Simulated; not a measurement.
A structure of InTe on InTe on InTe (facing Te atop Te, which symmetry holds and which is mostly a maximum against sliding; InTe a predicted or substrate-bound sheet, here free) off equilibrium:

```
CELL_PARAMETERS angstrom
      4.31236     0.00000     0.00000
     -2.15618     3.73461     0.00000
      0.00000     0.00000    40.94000
ATOMIC_POSITIONS crystal
  Te 0.66667 0.33333 0.21983
  In 0.33333 0.66667 0.25354
  In 0.33333 0.66667 0.32242
  Te 0.66667 0.33333 0.35613
  Te 0.66667 0.33333 0.43185
  In 0.00000 0.00000 0.46556
  In 0.00000 0.00000 0.53444
  Te 0.66667 0.33333 0.56815
  Te 0.66667 0.33333 0.64387
  In 0.33333 0.66667 0.67758
  In 0.33333 0.66667 0.74646
  Te 0.66667 0.33333 0.78017
```

The numbers are results of PBE+D3(BJ) (plane waves to 420 eV, PAW), not measurements. Scalar-relativistic, without spin–orbit coupling. Its k-point mesh 9×9×1, Fermi–Dirac width 0.01 eV. A dipole correction is on.

### Question
What forces act on the atoms (eV/Å, in the order given)?

### Answer
```
atom     Fx     Fy      Fz
----  -----  -----  ------
Te1   0.000  0.000  -0.130
In2   0.000  0.000   0.229
In3   0.000  0.000  -0.551
Te4   0.000  0.000  -1.029
Te5   0.000  0.000   1.036
In6   0.000  0.000   0.510
In7   0.000  0.000  -0.510
Te8   0.000  0.000  -1.036
Te9   0.000  0.000   1.029
In10  0.000  0.000   0.551
In11  0.000  0.000  -0.230
Te12  0.000  0.000   0.130
```
